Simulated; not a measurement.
# TiAl, response to strain

Start from TiAl (space group P4/mmm, No. 123; relaxed with 0.1 eV smearing).

```
TiAl
1.0
    2.82388     0.00000     0.00000
    0.00000     2.82388     0.00000
    0.00000     0.00000     4.07463
Al Ti
1 1
Direct
  0.50000   0.50000   0.50000
  0.00000   0.00000   0.00000
```

Cartesian axes are those of the cell as printed.

Strains are applied to the cell and any free atomic positions relax.

Computed with plane-wave PAW DFT at the PBE level (unnamed code 420 eV), no SOC, earlier PAW set.

Candidates:
(a) tensor shear ε_yz = −3.64 %
(b) isotropic strain +1.07 %
(c) strain tensor (xx, yy, zz, yz, xz, xy) = (+1.41, −0.64, −0.86, −0.49, −1.46, +0.71) %

Notes on the quantities. energy relative to the base: free energy F.

Question: Order them by energy relative to the base, highest first.

Answer: (a) tensor shear ε_yz = −3.64 % (+30 meV/atom), (c) strain tensor (xx, yy, zz, yz, xz, xy) = (+1.41, −0.64, −0.86, −0.49, −1.46, +0.71) % (+7.6 meV/atom), (b) isotropic strain +1.07 % (+5.7 meV/atom)

Whether these cells are dynamically stable was not tested. All final runs are without spin polarisation.
